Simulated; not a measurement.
# SnS in the rock salt structure (space group Fm-3m, No. 225; a model cell)

```xyz
2
Lattice="0.0000 2.8719 2.8719 2.8719 0.0000 2.8719 2.8719 2.8719 0.0000" Properties=species:S:1:pos:R:3 pbc="T T T"
Sn     2.8719     2.8719     2.8719
S      0.0000     0.0000     0.0000
```

All numbers come from Kohn–Sham DFT with the PBEsol functional, run with PAW and 420 eV plane waves, no SOC. Γ-centred 14×14×14 mesh, Fermi–Dirac width 0.05 eV.

The volume per atom is 23.69 Å³. The density is 5.29 g/cm³ and the smallest direct separation of the bands on this mesh is 0.13 eV (at a mesh point near L; the bands may come closer or touch between mesh points, so this is not a converged gap). The total energy comes out as -3417.778 eV/atom (σ→0; compares only within this code and set-up).

Stability against distortions was not tested. The base started in P3_121 and relaxed to Fm-3m at this level. Whether this rock salt cell has a gap at all can change with a denser mesh, spin–orbit coupling or the functional.
